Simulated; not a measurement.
We consider CaScO3 (model structure, started from the PbTiO3 type, P4mm, No. 99, 5 atoms in the cell), described by r²SCAN (plane waves, PAW).

Input:

Input:
```yaml
crystal:
  lattice:
    - [4.0921658803, 0.0, 0.0]
    - [0.0, 4.0921658803, 0.0]
    - [0.0, 0.0, 4.1795977228]
  atoms:
    - { symbol: Sc, position: [0.5, 0.5, 0.5418676081] }
    - { symbol: Ca, position: [0.0, 0.0, 0.1670984232] }
    - { symbol: O, position: [0.0, 0.5, 0.4765352502] }
    - { symbol: O, position: [0.5, 0.0, 0.4765352502] }
    - { symbol: O, position: [0.5, 0.5, 1.0281634683] }
basis:
  ecutwfc: 560
  ecutrho_ratio: 4
  xc_grid: 3
kpoints:
  mp_grid: { grid: [12, 12, 12] }
hamiltonian:
  xc: r2scan
  dispersion: none
  pseudopotentials: { kind: paw }
scf:
  occupations: { method: fermi_dirac, width: 0.05 }
output:
  forces: true
  stress: true
  eigenvalues: true
relax:
  f_tol: 0.004
  escape_saddle: false
  max_steps: 80
  cell: { stress_tol: 0.02, fix: [volume] }
```

Output (set-up and result lines):

```
Relaxation: its limit of steps is 80 (relax.max_steps)
Crystal: 5 atoms, lattice volume = 69.991 Å³
Basis set: ecut = 560 eV, 2105 PW (Γ), exchange–correlation on 96×96×108 points (27 copies of the dense FFT grid, shifted against one another)
Bands: 25, of which v1, the nominal top of the filled ones, is band 20 counted from 1 (19 counted from 0)
Symmetry: 8 space group operations
Space group: P4mm (ITA 99), of the structure as read, at distance tolerance 4.1e-5 Å
k-points: 196 of 1728 (time reversal used)
Functional: x = r2scan, c = r2scan; τ floored in thin density (d = 2e-4 eV/Å³)
SCF iter   1: F=—  HF=-5674.558106 eV  |F-HF|=—  |Δ(HF+E_count)|=         —  Δρ=1.31e-2  dr2=1.08e-1  dr2_τ=1.62e-1
SCF iter   2: F=—  HF=-5674.669120 eV  |F-HF|=—  |Δ(HF+E_count)|=   1.11e-1  Δρ=5.51e-3  dr2=1.37e-2  dr2_τ=3.97e-3
  ...
SCF 1 converged in 9 iterations: F = -5674.668874 eV  dr2 = 3.98e-9
Crystal: 5 atoms, lattice volume = 69.991 Å³
Basis set: ecut = 560 eV, 2113 PW (Γ), exchange–correlation on 96×96×108 points (27 copies of the dense FFT grid, shifted against one another)
Initial density: handed on by an earlier stage of this run
  ...
Crystal: 5 atoms, lattice volume = 69.991 Å³
SCF 3 converged in 6 iterations: F = -5674.671286 eV  dr2 = 4.08e-8
Crystal: 5 atoms, lattice volume = 69.991 Å³
SCF 4 converged in 7 iterations: F = -5674.671438 eV  dr2 = 8.50e-9
Crystal: 5 atoms, lattice volume = 69.991 Å³
SCF 5 converged in 5 iterations: F = -5674.671441 eV  dr2 = 3.44e-9
Crystal: 5 atoms, lattice volume = 69.991 Å³
SCF 6 converged in 6 iterations: F = -5674.671444 eV  dr2 = 7.10e-10
Crystal: 5 atoms, lattice volume = 69.991 Å³
SCF iter   4: F=—  HF=-5674.671444 eV  |F-HF|=—  |Δ(HF+E_count)|=  9.09e-13  Δρ=1.93e-7  dr2=2.68e-11  dr2_τ=6.81e-12
SCF iter   5: F=-5674.671444 eV  HF=-5674.671444 eV  |F-HF|=9.09e-13  |Δ(HF+E_count)|=  1.36e-11  Δρ=6.18e-8  dr2=3.47e-12  dr2_τ=1.74e-13
SCF 7 converged in 5 iterations: F = -5674.671444 eV  dr2 = 3.47e-12
SCF converged after 5 iterations
Free energy (F): -5674.671444 eV
Internal energy: -5674.630240 eV  (E = F + TS)
E sigma→0 (E₀):  -5674.650842 eV
Fermi energy:    5.759577 eV
--- Forces (eV/Å), atoms counted from 1 ---
  atom   1  Sc     0.00000000     0.00000000     0.00016946
  atom   2  Ca     0.00000000     0.00000000     0.00031168
  atom   3  O     -0.00000000     0.00000000    -0.00023417
  atom   4  O      0.00000000     0.00000000    -0.00023417
  atom   5  O     -0.00000000     0.00000000    -0.00022785
--- Stress (GPa, compression-positive) ---
       -1.838109       0.000000       0.000000
        0.000000      -1.838109       0.000000
        0.000000       0.000000      -1.828441
  P = ⅓ Tr σ = -1.8349 GPa (-18.349 kbar)
```

The cell is one volume of an energy–volume scan, off the minimum. The run is without spin polarisation. With Ca²⁺ and Sc³⁺ the oxygen 2p bands lack one electron per formula unit, so the cell comes out as a metal; a magnetic state, which could lie lower, was not tried.

The PAW data were made under PBE.

Note: the relaxation could raise the start's symmetry but not lower it, so the cell can be a saddle point.

Computing time: about 7 core-minutes (a rough figure).

A model structure was made by putting elements into a prototype or built by hand; it is no filed structure, need not be a known phase, and can be a saddle point held by its symmetry.
